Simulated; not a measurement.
# BaHfO3, pressure series

Base system: BaHfO3 in the cubic perovskite structure (space group Pm-3m, No. 221; a = 4.158 Å).

Cell and atoms are relaxed at each pressure.

Levels (PAW): PBEsol (420 eV, scalar-relativistic without spin-orbit coupling); HSE06 (420 eV, no SOC).

Band gaps by level, all at the geometries relaxed with PBEsol:

```json
[
 {"case": "base", "PBEsol": "3.58 eV", "HSE06": "5.21 eV"},
 {"case": "pressure −2 GPa", "PBEsol": "3.56 eV", "HSE06": "5.19 eV"},
 {"case": "pressure 0.3 GPa", "PBEsol": "3.59 eV", "HSE06": "5.22 eV"},
 {"case": "pressure 0.7 GPa", "PBEsol": "3.59 eV", "HSE06": "5.22 eV"},
 {"case": "pressure 1.5 GPa", "PBEsol": "3.60 eV", "HSE06": "5.23 eV"},
 {"case": "pressure 3 GPa", "PBEsol": "3.62 eV", "HSE06": "5.25 eV"},
 {"case": "pressure 5 GPa", "PBEsol": "3.63 eV", "HSE06": "5.27 eV"},
 {"case": "pressure 10 GPa", "PBEsol": "3.66 eV", "HSE06": "5.33 eV"}
]
```

Single points use the geometry relaxed with PBEsol. The hybrid gap comes from the SCF mesh plus the semilocal run's edge points and a few special points and is an upper bound. With Hf present, leaving out spin-orbit coupling can change the band edges. Load acts through the strain it causes; cell and atoms are relaxed under it. No phonon test of stability was made. No other phases were tried under pressure. The base started in P4mm and relaxed to Pm-3m at this level.
